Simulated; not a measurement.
Worked example: self-consistent single point of ZrRu (Pm-3m, 2 atoms in the cell) in the unnamed code.

Method of the run: r2SCAN, default PAW files made with PBE (plane waves; the unnamed code).

```
ZrRu
1.0
    3.25000     0.00000     0.00000
    0.00000     3.25000     0.00000
    0.00000     0.00000     3.25000
Ru Zr
1 1
Direct
  0.00000   0.00000   0.00000
  0.50000   0.50000   0.50000
```

Reference input (self-consistent single point, DFT, r2SCAN, plane waves, default PAW files made with PBE): basis.ecutwfc = 500 eV; kpoints.mp_grid.grid = 13 13 13; hamiltonian.xc = r2scan; hamiltonian.pseudopotentials = {kind: paw} (the program's default PAW files); scf.occupations.method = gaussian; scf.occupations.width = 0.136 eV. This run's input differs from it in these lines:

Unnamed-code input:
```diff
@@ -17,3 +17,3 @@
 scf:
-  occupations: { method: gaussian, width: 0.136 }
+  occupations: { method: fermi_dirac, width: 0.2 }
 output:
```

Output, abridged:

```
SCF iter   1: F=—  HF=-10087.193322 eV  |F-HF|=—  |Δ(HF+E_count)|=         —  Δρ=1.25e-2  dr2=1.00e-1  dr2_τ=3.06e-2  ethr=1.77e-3  ⟨swp⟩=4.5  Hψ=6424  notcnv=0
all-band conjugate gradients solve this SCF's bands
preconditioner: auto → none
SCF iter   2: F=—  HF=-10087.220288 eV  |F-HF|=—  |Δ(HF+E_count)|=   2.70e-2  Δρ=7.05e-3  dr2=9.04e-3  dr2_τ=5.06e-3  ethr=3.58e-4  ⟨swp⟩=1.0  Hψ=2270  notcnv=0
   [... lines left out ...]
SCF iter   5: F=—  HF=-10087.220793 eV  |F-HF|=—  |Δ(HF+E_count)|=   1.32e-5  Δρ=2.69e-4  dr2=9.42e-6  dr2_τ=1.32e-6  ethr=1.54e-6  ⟨swp⟩=1.9  Hψ=2011  notcnv=0
SCF iter   6: F=—  HF=-10087.220801 eV  |F-HF|=—  |Δ(HF+E_count)|=   8.92e-6  Δρ=5.81e-5  dr2=7.39e-7  dr2_τ=1.02e-7  ethr=3.37e-8  ⟨swp⟩=2.5  Hψ=2890  notcnv=0
SCF iter   7: F=-10087.220802 eV  HF=-10087.220802 eV  |F-HF|=7.61e-9  |Δ(HF+E_count)|=   1.89e-7  Δρ=8.95e-6  dr2=2.02e-8  dr2_τ=1.02e-9  ethr=3.57e-10  ⟨swp⟩=5.3  Hψ=6892  notcnv=0
SCF 1 converged in 7 iterations: F = -10087.220802 eV  dr2 = 2.02e-8
Free energy (F): -10087.220802 eV
Internal energy: -10087.123872 eV  (E = F + TS)
E sigma→0 (E₀):  -10087.172337 eV
Entropy (-TS):   -0.096929 eV (-48.465 meV/atom)
Fermi energy:    18.955722 eV
--- Forces (eV/Å), atoms counted from 1 ---
  atom   1  Ru    -0.00000000     0.00000000    -0.00000000
  atom   2  Zr     0.00000000     0.00000000    -0.00000000
--- Stress (GPa, compression-positive) ---
        1.831302       0.000000       0.000000
       -0.000000       1.831302      -0.000000
        0.000000       0.000000       1.831302
  P = ⅓ Tr σ = 1.8313 GPa (18.313 kbar)
  The stress holds the Pulay correction. Without it, at fixed plane waves, as pw.x and ABINIT print it: P = 1.7082 GPa
```

The run converged in 7 iterations. Against the reference run the free energy drops by 19.2 meV/atom and the pressure goes from 1.68 to 1.83 GPa.

The starting cell comes from a database of published, mostly measured structures (it also holds non-ambient and calculated ones), without a prior relaxation at this level. Spin polarisation is off. The unnamed code's pressure includes its estimate of the finite-basis (Pulay) stress.
